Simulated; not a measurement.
The reference is GaP in the zinc blende structure (space group F-43m, No. 216; a = 5.391 Å). Axes: x, y, z lie along the cube axes.

Level of theory: LDA/PAW, no spin-orbit coupling.

Strains are applied to the cell and any free atomic positions relax.

One change was made to it. Results:

The band gap falls by 0.015 eV, from 1.38 eV to 1.37 eV; the shortest interatomic distance goes up by 0.0039 Å, from 2.335 Å to 2.338 Å; the smallest direct gap decreases by 0.05 eV to 1.83 eV.

**Question.** Name the change that was made.
A. uniaxial strain ε_zz = +1.00 %
B. uniaxial strain ε_zz = +0.50 %
C. uniaxial strain ε_zz = −2.00 %

**Answer.** B, uniaxial strain ε_zz = +0.50 %. For comparison, the smallest direct gap in the other runs: uniaxial strain ε_zz = −2.00 % gives 1.97 eV; uniaxial strain ε_zz = +1.00 % gives 1.78 eV.

Whether these cells are dynamically stable was not tested.
